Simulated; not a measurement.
Take CoSn (space group P6/mmm, No. 191; a = 5.242 Å, c = 4.188 Å; non-magnetic) as the base. Axes: x lies along a and z along c of the hexagonal cell.

All numbers come from r2SCAN/PAW, no spin-orbit coupling.

For the base:

- Shortest interatomic distance = 2.583 Å
- Pressure = 0.0 GPa

Now apply this change: compressive biaxial strain of 4.11 % in the plane normal to [001], as in epitaxy on a mismatched substrate; the out-of-plane cell vector and the atoms relax.

Q: What does the calculation give for the shortest interatomic distance and pressure after the change?

A: The shortest interatomic distance shrinks by 0.070 Å to 2.513 Å; the pressure (mean of the normal stresses, compression positive) goes from zero to 11.0 GPa.

Without a gap, meshes like the base's 10×10×11 leave anisotropic stresses uncertain by several tenths of a GPa, and small strain energies with them. Stability against distortions was not tested. Seeded moments were not kept for the base. The final runs are not spin-polarised.
